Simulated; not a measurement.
# Hypothetical fluorite ZrSe2: alloy series

The reference is ZrSe2 in the fluorite structure (space group Fm-3m, No. 225; a = 6.597 Å; a hypothetical phase, not in the database extracts checked).

The other end (x = 1) is ZrC₂ in the fluorite structure (space group Fm-3m, No. 225; a hypothetical phase, not in the database extracts checked): 12.75 Å³/atom, gap zero; this end may not be an ambient phase.

C replaces a fraction x of Se; each row is one arrangement (x, atoms in the cell, starting space group or random), fully relaxed.

All numbers come from PBE/PAW, scalar-relativistic without spin-orbit coupling, earlier PAW set.

Notes on the quantities. mixing energy: to 0.01 eV only: unlike meshes or grids; against an end that may be hypothetical; deviation of the volume from the linear: Vegard-type) interpolation.

| variant | mixing energy | deviation of the volume from the linear |
|---|---|---|
| x(C) = 0.25, 6 atoms, R3m | +0.13 eV/atom | +1.4 % |
| x(C) = 0.5, 6 atoms, P4/nmm | -0.33 eV/atom | -1.7 % |
| x(C) = 0.5, 6 atoms, R-3m | +0.08 eV/atom | +1.6 % |
| x(C) = 0.75, 6 atoms, P-4m2 | -0.12 eV/atom | -3.0 % |

Each cell is one ordered arrangement of few atoms, which overstates ordering effects compared with a random alloy. Whether these cells are dynamically stable was not tested. The final runs are not spin-polarised. Zr2Se3C, ZrC2, ZrSeC and Zr2SeC3 have a high density of states at the Fermi level and may be magnetic at this level. Under x(C) = 0.5, 6 atoms, R-3m and x(C) = 0.75, 6 atoms, P-4m2 the cell changed shape so far that it is another structure.
